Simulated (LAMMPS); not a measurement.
System: a symmetric tilt boundary about [11-2] in Au (fcc), boundary plane (5-12) of one grain on (-152) of the other.

Model: classical force field (static), pair style eam, the elements' _u3.eam files (universal-3 set of Foiles, Baskes and Daw), run in LAMMPS.

Starting crystal:

Au is taken in the cubic space group Fm-3m (No. 225), the fcc (Cu type) structure, Pearson symbol cF4. Cell: a = b = c = 4.0800 Å, α = β = γ = 90.00°. Au on 4a is surrounded by 12 Au at 2.885 Å (cuboctahedral). (Neighbours: up to the widest gap in distance over summed covalent radii, below 1.35, at either atom.)

What does the simulation give for the disorientation (full cubic symmetry) and the excess volume?

disorientation (full cubic symmetry): 36.87 °; excess volume: 0.20 Å.
